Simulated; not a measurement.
Subject: the energy of the reaction as written. Reaction: 2 cell B → cell A + Al (fcc). The sign is products less reactants.

Cell A: a cell of composition Al71, 2.57 g/cm³, cell B doubled along a with one vacancy at a grain boundary, with a, b and their angle held at those of Al (fcc, Fm-3m); spin state with PBE: run without spin, k-point mesh 5×4×2.
```yaml
crystal:
  lattice:
    - [8.08222, 0.00000, 0.00000]
    - [0.00000, 9.03615, 0.02814]
    - [0.00000, 0.05198, 16.97271]
  atoms:
    - { symbol: Al, position: [0.00000, 0.96544, 0.99550] }
    - { symbol: Al, position: [0.00000, 0.59728, 0.10146] }
    - { symbol: Al, position: [0.00000, 0.20502, 0.21531] }
    - { symbol: Al, position: [0.00000, 0.80289, 0.32772] }
    - { symbol: Al, position: [0.00000, 0.40470, 0.42428] }
    - { symbol: Al, position: [0.25618, 0.80917, 0.07526] }
    - { symbol: Al, position: [0.24048, 0.40500, 0.16351] }
    - { symbol: Al, position: [0.24813, 0.00945, 0.26872] }
    - { symbol: Al, position: [0.25051, 0.60586, 0.38619] }
    - { symbol: Al, position: [0.24695, 0.19932, 0.49987] }
    - { symbol: Al, position: [0.26051, 0.49935, 0.00136] }
    - { symbol: Al, position: [0.22133, 0.12071, 0.09378] }
    - { symbol: Al, position: [0.25076, 0.70390, 0.22461] }
    - { symbol: Al, position: [0.24845, 0.30530, 0.32713] }
    - { symbol: Al, position: [0.24789, 0.90625, 0.42358] }
    - { symbol: Al, position: [0.00000, 0.90413, 0.16611] }
    - { symbol: Al, position: [0.00000, 0.50771, 0.26915] }
    - { symbol: Al, position: [0.00000, 0.10772, 0.38106] }
    - { symbol: Al, position: [0.00000, 0.70021, 0.49963] }
    - { symbol: Al, position: [0.00000, 0.10052, 0.61757] }
    - { symbol: Al, position: [0.00000, 0.49629, 0.73047] }
    - { symbol: Al, position: [0.00000, 0.88915, 0.83139] }
    - { symbol: Al, position: [0.00000, 0.28377, 0.97137] }
    - { symbol: Al, position: [0.24832, 0.90047, 0.57457] }
    - { symbol: Al, position: [0.24872, 0.29650, 0.67321] }
    - { symbol: Al, position: [0.25015, 0.69091, 0.77384] }
    - { symbol: Al, position: [0.24237, 0.09515, 0.89368] }
    - { symbol: Al, position: [0.25111, 0.59884, 0.61247] }
    - { symbol: Al, position: [0.24805, 0.99880, 0.72842] }
    - { symbol: Al, position: [0.23979, 0.39169, 0.83816] }
    - { symbol: Al, position: [0.25585, 0.78927, 0.92509] }
    - { symbol: Al, position: [0.00000, 0.39916, 0.57590] }
    - { symbol: Al, position: [0.00000, 0.79383, 0.67026] }
    - { symbol: Al, position: [0.00000, 0.19288, 0.78451] }
    - { symbol: Al, position: [0.00000, 0.58599, 0.89678] }
    - { symbol: Al, position: [0.50000, 0.99966, 0.99972] }
    - { symbol: Al, position: [0.50000, 0.60508, 0.11334] }
    - { symbol: Al, position: [0.50000, 0.20606, 0.22740] }
    - { symbol: Al, position: [0.50000, 0.80614, 0.32770] }
    - { symbol: Al, position: [0.50000, 0.40470, 0.42446] }
    - { symbol: Al, position: [0.74382, 0.80917, 0.07526] }
    - { symbol: Al, position: [0.75952, 0.40500, 0.16351] }
    - { symbol: Al, position: [0.75187, 0.00945, 0.26872] }
    - { symbol: Al, position: [0.74949, 0.60586, 0.38619] }
    - { symbol: Al, position: [0.75305, 0.19932, 0.49987] }
    - { symbol: Al, position: [0.73949, 0.49935, 0.00136] }
    - { symbol: Al, position: [0.77867, 0.12071, 0.09378] }
    - { symbol: Al, position: [0.74924, 0.70390, 0.22461] }
    - { symbol: Al, position: [0.75155, 0.30530, 0.32713] }
    - { symbol: Al, position: [0.75211, 0.90625, 0.42358] }
    - { symbol: Al, position: [0.50000, 0.30025, 0.07687] }
    - { symbol: Al, position: [0.50000, 0.92487, 0.16619] }
    - { symbol: Al, position: [0.50000, 0.50722, 0.27024] }
    - { symbol: Al, position: [0.50000, 0.10515, 0.38862] }
    - { symbol: Al, position: [0.50000, 0.70255, 0.49909] }
    - { symbol: Al, position: [0.50000, 0.09803, 0.61197] }
    - { symbol: Al, position: [0.50000, 0.49535, 0.72905] }
    - { symbol: Al, position: [0.50000, 0.90105, 0.83087] }
    - { symbol: Al, position: [0.50000, 0.29086, 0.92646] }
    - { symbol: Al, position: [0.75168, 0.90047, 0.57457] }
    - { symbol: Al, position: [0.75128, 0.29650, 0.67321] }
    - { symbol: Al, position: [0.74985, 0.69091, 0.77384] }
    - { symbol: Al, position: [0.75763, 0.09515, 0.89368] }
    - { symbol: Al, position: [0.74889, 0.59884, 0.61247] }
    - { symbol: Al, position: [0.75195, 0.99880, 0.72842] }
    - { symbol: Al, position: [0.76021, 0.39169, 0.83816] }
    - { symbol: Al, position: [0.74415, 0.78927, 0.92509] }
    - { symbol: Al, position: [0.50000, 0.39769, 0.57551] }
    - { symbol: Al, position: [0.50000, 0.79630, 0.67044] }
    - { symbol: Al, position: [0.50000, 0.19302, 0.77447] }
    - { symbol: Al, position: [0.50000, 0.59037, 0.88551] }
```

Cell B: a cell of composition Al36, 2.58 g/cm³, a periodic bicrystal of fcc Al holding two symmetric tilt grain boundaries, with a, b and their angle held at those of Al (fcc, Fm-3m); spin state with PBE: run without spin, k-point mesh 9×4×2.
```
CELL_PARAMETERS angstrom
      4.04111     0.00000     0.00000
      0.00000     9.03620    -0.00063
      0.00000    -0.00118    17.14988
ATOMIC_POSITIONS crystal
  Al 0.00000 0.99919 0.00000
  Al 0.00000 0.59771 0.11286
  Al 0.00000 0.19740 0.22628
  Al 0.00000 0.79978 0.33017
  Al 0.00000 0.40202 0.42536
  Al 0.50000 0.79798 0.07461
  Al 0.50000 0.40022 0.16980
  Al 0.50000 0.00260 0.27369
  Al 0.50000 0.60229 0.38712
  Al 0.50000 0.20081 0.49998
  Al 0.50000 0.49919 0.00000
  Al 0.50000 0.09771 0.11286
  Al 0.50000 0.69740 0.22628
  Al 0.50000 0.29978 0.33017
  Al 0.50000 0.90202 0.42536
  Al 0.00000 0.29798 0.07461
  Al 0.00000 0.90022 0.16980
  Al 0.00000 0.50260 0.27369
  Al 0.00000 0.10229 0.38712
  Al 0.00000 0.70081 0.49998
  Al 0.00000 0.10214 0.61284
  Al 0.00000 0.50258 0.72628
  Al 0.00000 0.90032 0.83017
  Al 0.00000 0.29820 0.92535
  Al 0.50000 0.90180 0.57463
  Al 0.50000 0.29968 0.66981
  Al 0.50000 0.69742 0.77369
  Al 0.50000 0.09786 0.88713
  Al 0.50000 0.60214 0.61284
  Al 0.50000 0.00258 0.72628
  Al 0.50000 0.40032 0.83017
  Al 0.50000 0.79820 0.92535
  Al 0.00000 0.40180 0.57463
  Al 0.00000 0.79968 0.66981
  Al 0.00000 0.19742 0.77369
  Al 0.00000 0.59786 0.88713
```

Reference: Al (fcc, Fm-3m), 2 atoms in the cell, the relaxed perfect crystal repeated, atoms not moved again, k-point mesh 9×4×39 on the run's own vectors.

Plane-wave PAW calculations with the program, its default PAW set, cutoff 420 eV, 500 eV for r2SCAN. The structures are at rest with PBE, within the held lattices; other levels are single points on them. Neutral cells; Fermi-Dirac smearing of at most 0.10 eV in the solids, energies taken to zero width. The lattices are those relaxed with PBE or held as stated, so at other levels the solids can be strained, which adds to the spread. Larger cells are relaxed from a start prepared with the learned potential CHGNet, on a coarser mesh till forces fall under 0.03 eV/Å, which some starts already meet. A dispersion term (D3(BJ), or D4 for r2SCAN) was computed beside these levels and is taken off wherever the name lacks it. The PAW files were made for PBE and serve at the other functionals too. Space groups of crystals are read within 0.01 Å. No zero-point or thermal terms. No structure search was made; lower ones may exist. No correction for cell size. The cells' k-point meshes differ in density, so the last digit is unsettled. Cell A has symmetry Pm within 0.02 Å and got no random move, so less symmetric positions, which may lie lower, weren't tried. Cell B has symmetry Cmcm within 0.02 Å and got no random move, so less symmetric positions, which may lie lower, weren't tried.

Question: Estimate the value that PBE returns for this input.

Answer: 0.28 eV, for 2 cell B → cell A + Al (fcc).

Question: List the value at the remaining levels and say how far they part.

Answer: 
| Method | value (eV) | less PBE |
|---|---|---|
| r2SCAN | 0.49 | 0.21 |

The levels shown span 0.21 eV, from PBE (0.28) to r2SCAN (0.49).
